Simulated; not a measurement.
## What holes 1.5×10^21 cm⁻³ does to Mg2Si

Take Mg2Si (space group Fm-3m, No. 225; a = 6.338 Å) as the base.

The change: 0.0955 holes added to each cell, a density of 1.5×10^21 cm⁻³, with a uniform compensating background at fixed cell and a 300 K Fermi–Dirac width.

Calculations: Kohn–Sham DFT with the r2SCAN functional, run with PAW and 500 eV plane waves, no spin-orbit coupling. k-mesh 16×16×16 (Γ-centred); smearing 0.0259 eV (Fermi–Dirac).

- Gap between the host's bands: 0.50 eV (base 0.45 eV)
- Gap character: indirect, Γ → X (base indirect, Γ → X)
- Valley order (the lowest conduction-band minima on the path, energy above the VBM, named in the base's zone): X along ⟨100⟩ 0.50 eV; L along ⟨111⟩ 1.78 eV (base X along ⟨100⟩ 0.45 eV; L along ⟨111⟩ 1.76 eV)
- Fermi level relative to the doped band's edge (positive inside the band; to 0.05 eV): +0.25 eV

Charged cell with a jellium background: band edges are those of the host's band count, energies are not comparable with the neutral cell, and many-body gap narrowing is missing. Stability against distortions was not tested.
